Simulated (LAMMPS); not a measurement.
Surface tension of liquid CdS over temperature.

Model: classical MD, pair style sw, file CdTeZnSeHgS0.sw; code LAMMPS.

```
T (K)    surface tension
-----  -----------------
1750     0.18 ± 0.02 N/m
2010     0.11 ± 0.02 N/m
2360   0.094 ± 0.009 N/m
```

Caution: at ambient pressure real CdS sublimes or decomposes before or as it melts, so this liquid is the model's.

Uncertainties are statistical and leave out the potential's own error.
